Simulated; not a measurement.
The parent structure is Cs₂AgBiBr₆ (space group Fm-3m, No. 225; a = 10.996 Å). Axes: x, y, z lie along the cube axes.

Calculations: LDA (PAW, no spin-orbit coupling).

It is then changed as follows: the cell is scaled by 0.9850 in all directions; the atoms relax in the strained cell.

Q: Predict the stress tensor and what it implies for the stiffness.

A: Stress of the strained cell less that of the base (GPa, compression positive):
```
   1.68    0.00    0.00
   0.00    1.68    0.00
   0.00    0.00    1.68
```

Then B = −ΔP/(ΔV/V₀) with ΔV/V₀ = -0.0443 gives secant stiffness values (nonlinear terms included at this strain): B ≈ 38 GPa.

As a check, the harmonic strain energy −½ V₀ Δσ:ε is 7.9 meV/atom; the computed energy rise is 7.3 meV/atom.

Whether these cells are dynamically stable was not tested.
